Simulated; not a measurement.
# Response to strain in Al2Cu

Base system: Al2Cu (space group I4/mcm, No. 140; a = 6.0020 Å, c = 4.8147 Å). Axes: x, y, z lie along a, b, c of the conventional cell.

Strains are applied to the cell and any free atomic positions relax.

Calculations: PBEsol (plane waves to 420 eV, PAW, no spin-orbit coupling).

Candidates:
(a) strain tensor (xx, yy, zz, yz, xz, xy) = (+0.54, +1.00, −0.70, −2.02, +0.17, +0.13) %
(b) isotropic strain +0.49 %
(c) uniaxial strain ε_zz = −1.22 %

Before the change:

The pressure is 0.0 GPa.

Notes on the quantities. pressure: mean of the normal stresses.

**Question.** Order them by pressure, highest first.

**Answer.** (c) uniaxial strain ε_zz = −1.22 % (1.4 GPa), (a) strain tensor (xx, yy, zz, yz, xz, xy) = (+0.54, +1.00, −0.70, −2.02, +0.17, +0.13) % (-0.8 GPa), (b) isotropic strain +0.49 % (-1.5 GPa)

Relaxations started from symmetric cells, and stability against distortions was not tested. The final runs are not spin-polarised.

The program is a code for electronic structure.
